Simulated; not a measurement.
# KZnF3: tensor shear ε_xy = +1.67 %

Base system: KZnF3 in the cubic perovskite structure (space group Pm-3m, No. 221; a = 4.127 Å). Axes: x, y, z lie along the cube axes.

Perturbation: a pure shear with ε_xy = ε_yx = 0.0167; the atoms relax in the strained cell.

Method: PBE, PAW, 420 eV (spin-orbit coupling left out). k-mesh 8×8×8 (Γ-centred); smearing 0.05 eV (Fermi–Dirac).

```csv
quantity,base,changed,shift
volume per atom,14.06 Å³,14.06 Å³,0.00 Å³
space group,Pm-3m (No. 221),Cmmm (No. 65),–
energy relative to the base (free energy F),0 meV/atom,+1.6 meV/atom,+1.6 meV/atom
"pressure (mean of the normal stresses, compression positive)",0.01 GPa,0.03 GPa,+0.02 GPa
band gap,3.71 eV,3.71 eV,0.00 eV
gap character,"indirect, R → Γ","indirect, T–Y line (near T; the band is almost flat along it) → Γ",–
smallest direct gap,5.22 eV,5.15 eV,-0.07 eV
electron mass,0.44 mₑ (at Γ),0.44 mₑ (at Γ),–
"stress (xx, yy, zz, yz, xz, xy; compression positive)",–,"(0.04, 0.04, 0.02, 0.00, 0.00, -1.07) GPa",–
```

Final structure:

```yaml
crystal:
  lattice:
    - [4.12746, 0.06893, 0.00000]
    - [0.06893, 4.12746, 0.00000]
    - [0.00000, 0.00000, 4.12746]
  atoms:
    - { symbol: K, position: [0.00000, 0.00000, 0.00000] }
    - { symbol: Zn, position: [0.50000, 0.50000, 0.50000] }
    - { symbol: F, position: [0.50000, 0.00000, 0.50000] }
    - { symbol: F, position: [0.00000, 0.50000, 0.50000] }
    - { symbol: F, position: [0.50000, 0.50000, 0.00000] }
```

Effective masses come from finite differences of ±0.01 Å⁻¹. No phonon test of stability was made. Many cubic perovskites are stable only at high temperature; tilts and polar distortions were not tested. k-point labels follow each cell's own Brillouin zone.
